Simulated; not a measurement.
Data:

```xyz
2
Lattice="0.0000 2.8510 2.8510 2.8510 0.0000 2.8510 2.8510 2.8510 0.0000" Properties=species:S:1:pos:R:3 pbc="T T T"
As     4.2766     4.2766     4.2766
Al     0.0000     0.0000     0.0000
```

No spin polarisation.

Computed with Kohn–Sham DFT with the r2SCAN functional, run with PAW and 500 eV plane waves, scalar-relativistic without spin-orbit coupling, earlier PAW set. Γ-centred 10×10×10 mesh, Fermi–Dirac width 0.05 eV.

**Question.** Estimate the electron mass.

**Answer.** 0.84 mₑ along k, 0.24 mₑ across (at X).

**Question.** Predict the gap character.

**Answer.** Indirect, Γ → X.

**Question.** What hole mass (degenerate bands, along [100]) does the calculation give?

**Answer.** 0.13, 0.48, 0.48 mₑ (at Γ).

Load acts through the strain it causes; cell and atoms are relaxed under it. Effective masses come from finite differences of ±0.01 Å⁻¹. Along k means along the line from Γ to the band edge. Stability against distortions was not tested. The cell was made from AlAs in the zinc blende structure (space group F-43m, No. 216) by this change: pressure −1 GPa.
